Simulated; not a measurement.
# AlSb, thickness series

Take AlSb in the zinc blende structure (space group F-43m, No. 216) as the base.

```yaml
crystal:
  lattice:
    - [0.00000, 3.11279, 3.11279]
    - [3.11279, 0.00000, 3.11279]
    - [3.11279, 3.11279, 0.00000]
  atoms:
    - { symbol: Sb, position: [0.75000, 0.75000, 0.75000] }
    - { symbol: Al, position: [0.00000, 0.00000, 0.00000] }
```

Cartesian axes are those of the cell as printed.

Free-standing slabs (2 atom(s) a layer) normal to [110] with 15 Å of vacuum; in-plane cell held at bulk.

The values are results of DFT with PBE, PAW potentials and a 420 eV plane-wave cutoff, scalar-relativistic without spin-orbit coupling, earlier PAW set, not measurements.

Notes on the quantities. layer's space group: with vacuum; excess energy per area of both faces: slab less bulk energy over the cell's area: twice a surface energy; uncertain by up to 0.04 J/m².

```csv
case,layer's space group,excess energy per area of both faces,band gap,thickness between the outermost nuclei
base,–,–,1.24 eV,–
1 layer,Pmm2 (No. 25),–,zero,–
2 layers,Pmn2_1 (No. 31),0.90 J/m²,1.45 eV,2.76 Å
3 layers,Pmm2 (No. 25),(withheld),zero,4.91 Å
4 layers,Pmn2_1 (No. 31),1.07 J/m²,0.79 eV,7.17 Å
5 layers,Pmm2 (No. 25),1.09 J/m²,0.58 eV,9.31 Å
6 layers,Pmn2_1 (No. 31),1.08 J/m²,0.72 eV,11.54 Å
7 layers,Pmm2 (No. 25),1.09 J/m²,0.61 eV,13.73 Å
```

Problem. The mirror plane through the middle layer of the odd slabs was kept, which holds that layer flat. Does the withheld excess energy lie between those of 2 and 4 layers, or outside their range, and on which side?

Solution. 
- 3 layers, excess energy per area of both faces: 1.14 J/m², above both neighbours. This slab, with its flat middle layer and no gap, is off the smooth trend.

Slab and bulk use different k-meshes, which limits the precision of the excess energy. Spin-orbit coupling, missing from the scalar runs, can matter with Sb. Stability against distortions was not tested. All final runs are without spin polarisation. Gaps under 0.05 eV, about the width of the smearing, are given as zero. The zero gaps at 1 and 3 layers belong to these mirror-symmetric structures, and a slab free to buckle may have a gap.
